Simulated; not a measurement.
Start of a relaxation of (ZnS)7/(ZnSe)7 wurtzite (11-20) superlattice on ZnSe (ZnS and ZnSe held in this type, which need not be the stable form):

```xyz
56
Lattice="7.0103 0.0000 0.0000 0.0000 6.6466 0.0000 0.0000 0.0000 27.1511" Properties=species:S:1:pos:R:3 pbc="T T T"
Zn     0.0000     0.0000     0.0000
S      0.0000     2.4991     0.0000
Zn     4.6735     3.3233     0.0000
S      4.6735     5.8225     0.0000
Zn     3.5051     0.0000     1.8549
S      3.5051     2.4991     1.8549
Zn     1.1684     3.3233     1.8549
S      1.1684     5.8225     1.8549
Zn     0.0000     0.0000     3.7097
S      0.0000     2.4991     3.7097
Zn     4.6735     3.3233     3.7097
S      4.6735     5.8225     3.7097
Zn     3.5051     0.0000     5.5646
S      3.5051     2.4991     5.5646
Zn     1.1684     3.3233     5.5646
S      1.1684     5.8225     5.5646
Zn     0.0000     0.0000     7.4194
S      0.0000     2.4991     7.4194
Zn     4.6735     3.3233     7.4194
S      4.6735     5.8225     7.4194
Zn     3.5051     0.0000     9.2743
S      3.5051     2.4991     9.2743
Zn     1.1684     3.3233     9.2743
S      1.1684     5.8225     9.2743
Zn     0.0000     0.0000    11.1291
S      0.0000     2.4991    11.1291
Zn     4.6735     3.3233    11.1291
S      4.6735     5.8225    11.1291
Zn     3.5051     0.0000    13.0685
Se     3.5051     2.4991    13.0685
Zn     1.1684     3.3233    13.0685
Se     1.1684     5.8225    13.0685
Zn     0.0000     0.0000    15.0924
Se     0.0000     2.4991    15.0924
Zn     4.6735     3.3233    15.0924
Se     4.6735     5.8225    15.0924
Zn     3.5051     0.0000    17.1163
Se     3.5051     2.4991    17.1163
Zn     1.1684     3.3233    17.1163
Se     1.1684     5.8225    17.1163
Zn     0.0000     0.0000    19.1401
Se     0.0000     2.4991    19.1401
Zn     4.6735     3.3233    19.1401
Se     4.6735     5.8225    19.1401
Zn     3.5051     0.0000    21.1640
Se     3.5051     2.4991    21.1640
Zn     1.1684     3.3233    21.1640
Se     1.1684     5.8225    21.1640
Zn     0.0000     0.0000    23.1879
Se     0.0000     2.4991    23.1879
Zn     4.6735     3.3233    23.1879
Se     4.6735     5.8225    23.1879
Zn     3.5051     0.0000    25.2118
Se     3.5051     2.4991    25.2118
Zn     1.1684     3.3233    25.2118
Se     1.1684     5.8225    25.2118
```

Computed with PBE (plane waves to 420 eV, PAW). Spin–orbit coupling is left out. Its k-point mesh 4×4×1, Fermi–Dirac width 0.01 eV.

Held fixed: cell quantities a, b, angles; free forces relaxed under 0.02 eV/Å.

**Question.** What does it relax into, and how much energy is released?

**Answer.** The energy falls by 0.308 eV, and the end has space group Pmc2_1, which the start had and the run cannot lower.

```xyz
56
Lattice="7.0103 0.0000 0.0000 0.0000 6.6466 0.0000 0.0000 0.0000 27.1721" Properties=species:S:1:pos:R:3 pbc="T T T"
Zn    -0.0355     0.0591     0.0178
S     -0.0550     2.4937    -0.0049
Zn     4.7090     3.3824     0.0178
S      4.7286     5.8171    -0.0049
Zn     3.4935     0.0490     1.8457
S      3.4513     2.5044     1.8501
Zn     1.1800     3.3723     1.8457
S      1.2222     5.8277     1.8501
Zn    -0.0008     0.0435     3.7113
S     -0.0562     2.5038     3.7043
Zn     4.6743     3.3668     3.7113
S      4.7297     5.8271     3.7043
Zn     3.5067     0.0421     5.5689
S      3.4464     2.5019     5.5689
Zn     1.1668     3.3654     5.5689
S      1.2271     5.8252     5.5689
Zn    -0.0008     0.0435     7.4265
S     -0.0562     2.5038     7.4335
Zn     4.6743     3.3668     7.4265
S      4.7297     5.8271     7.4335
Zn     3.4935     0.0490     9.2920
S      3.4513     2.5044     9.2876
Zn     1.1800     3.3723     9.2920
S      1.2222     5.8277     9.2876
Zn    -0.0355     0.0591    11.1199
S     -0.0550     2.4937    11.1426
Zn     4.7090     3.3824    11.1199
S      4.7286     5.8171    11.1426
Zn     3.5552    -0.0332    13.0472
Se     3.4867     2.4751    13.0867
Zn     1.1183     3.2901    13.0472
Se     1.1869     5.7984    13.0867
Zn     0.0143    -0.0214    15.1123
Se    -0.0103     2.4687    15.1030
Zn     4.6592     3.3019    15.1123
Se     4.6838     5.7921    15.1030
Zn     3.5111    -0.0178    17.1266
Se     3.4986     2.4692    17.1361
Zn     1.1624     3.3055    17.1266
Se     1.1749     5.7925    17.1361
Zn     0.0025    -0.0156    19.1550
Se    -0.0031     2.4717    19.1550
Zn     4.6710     3.3077    19.1550
Se     4.6767     5.7950    19.1550
Zn     3.5111    -0.0178    21.1833
Se     3.4986     2.4692    21.1738
Zn     1.1624     3.3055    21.1833
Se     1.1749     5.7925    21.1738
Zn     0.0143    -0.0214    23.1976
Se    -0.0103     2.4687    23.2069
Zn     4.6592     3.3019    23.1976
Se     4.6838     5.7921    23.2069
Zn     3.5552    -0.0332    25.2627
Se     3.4867     2.4751    25.2232
Zn     1.1183     3.2901    25.2627
Se     1.1869     5.7984    25.2232
```
